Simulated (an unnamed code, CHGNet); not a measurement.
## Al4C3 (R-3m, No. 166): properties by level of theory

```
level (code)           lattice parameter a (Å)  c axis length (Å)
---------------------  -----------------------  -----------------
CHGNet 0.3.0                             3.360             25.040
CHGNet-r²SCAN                            3.324             25.201
PBEsol (unnamed code)                          3.338             24.981
HSE06 (unnamed code)                           3.332             24.933
Hartree–Fock (unnamed code)                    3.343             25.043
```

The unnamed code's density-functional and Hartree–Fock values are scalar-relativistic unless marked +SOC, with PAW data made under PBE.

The unnamed code is a quantum-chemistry and plane-wave program.
